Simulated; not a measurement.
# A 2x1 cell of the 1x1 (100) surface of beta Ga2O3 (cut with top plane Ga + 2 O), relaxed from a rattled start

Host crystal: beta Ga2O3, with a band gap (PBE, scalar-relativistic without spin-orbit coupling).

Calculation: PBE (plane waves to 420 eV, PAW).

Slab: 40 atoms, 10.2 Å thick at the start (thin: gaps and levels are the slab's own); k 3x4x1, smearing 0.01 eV, dipole-corrected; 20 atoms held, the rest relaxed; no spin, no spin-orbit, no U.

The energy gained against the symmetric clean supercell is 0.000 eV: the relaxation from this rattled start found no lower reconstruction. The cost is very roughly 13 core-minutes.
